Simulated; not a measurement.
Crystal: BAs (F-43m, zinc blende, 2 atoms a cell, 14.0 Å³ an atom, -3 GPa at this level); both levels run on this one cell.

Complex bands along the normal of (001) by the program (plane waves, PAW, no spin-orbit coupling). r2SCAN gives a gap of 1.41 eV and a slowest mid-gap decay of 0.175 1/Å.

Question: What does PBE give on the same cell, and what does that do to the current through 2 nm?

Answer: Gap 1.22 eV, κ = 0.170 1/Å. The mid-gap transmission through 2 nm changes by exp(2 × 20 × (0.175 − 0.170)) = a factor of 1.2 against r2SCAN.

The program is a quantum-chemistry and plane-wave code.
